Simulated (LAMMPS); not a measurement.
One boundary with several potentials: a symmetric tilt boundary about [001] in Al (fcc), boundary plane (530) of one grain on (5-30) of the other, Σ17.

Models:
- EAM-type AlCu.eam.alloy: classical force field (static), pair style eam/alloy, file AlCu.eam.alloy (LAMMPS); Cai and Ye, Phys Rev B, 54, 8398-8410 (1996)
- EAM-type AlFe_mm.eam.fs: classical force field (static), pair style eam/fs, file AlFe_mm.eam.fs (LAMMPS); Mendelev, Srolovitz, Ackland and Han, J Mater Res 20, 208-218 (2005)
- EAM-type Al_jnp.eam: classical force field (static), pair style eam, file Al_jnp.eam (LAMMPS); Jacobsen, Norskov and Puska, Phys Rev B, 35, 7423 (1987)
- EAM-type Al_mm.eam.fs: classical force field (static), pair style eam/fs, file Al_mm.eam.fs (LAMMPS)
- EAM-type NiAlH_jea.eam.alloy: classical force field (static), pair style eam/alloy, file NiAlH_jea.eam.alloy (LAMMPS); Moody and Baskes, Modell Sim Mater Sci Eng, 3, 289-307 (1995)

```json
[
 {"potential": "EAM-type AlCu.eam.alloy", "energy": "0.410 J/m²", "excess volume": "0.30 Å", "lattice constant": "4.050 Å"},
 {"potential": "EAM-type AlFe_mm.eam.fs", "energy": "0.497 J/m²", "excess volume": "0.45 Å", "lattice constant": "4.033 Å"},
 {"potential": "EAM-type Al_jnp.eam", "energy": "0.581 J/m²", "excess volume": "0.25 Å", "lattice constant": "3.988 Å"},
 {"potential": "EAM-type Al_mm.eam.fs", "energy": "0.488 J/m²", "excess volume": "0.40 Å", "lattice constant": "4.045 Å"},
 {"potential": "EAM-type NiAlH_jea.eam.alloy", "energy": "0.235 J/m²", "excess volume": "0.50 Å", "lattice constant": "4.050 Å"}
]
```

Caution: the potential EAM-type AlFe_mm.eam.fs is made for dilute Fe in Al.

Caution: the potential EAM-type NiAlH_jea.eam.alloy is made for Ni, Ni3Al and hydrogen in them.
